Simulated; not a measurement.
## A Ag vacancy (surface) in a 3x3 cell of the 1x1 (111) surface of fcc Ag

These are PBE (plane waves to 420 eV, PAW) values and carry that method's errors.

Model: 35-atom slab, 7.1 Å thick at the start (thin: gaps and levels are the slab's own), 4x4x1 mesh, Fermi-Dirac 0.1 eV, dipole correction, 9 atoms held, the rest relaxed; start symmetry kept, larger cells not searched; no spin, no spin-orbit, no U.

| Property | Value |
|---|---|
| formation energy against fcc Ag | 0.60 eV |
| work function of the top face | 4.39 eV |
| change of the work function | -0.056 eV |
| change of the step from the bottom to the top vacuum level, against the clean slab | -0.10 eV |
| energy released by relaxation | 0.025 eV |
| largest move of a host atom | 0.05 Å |
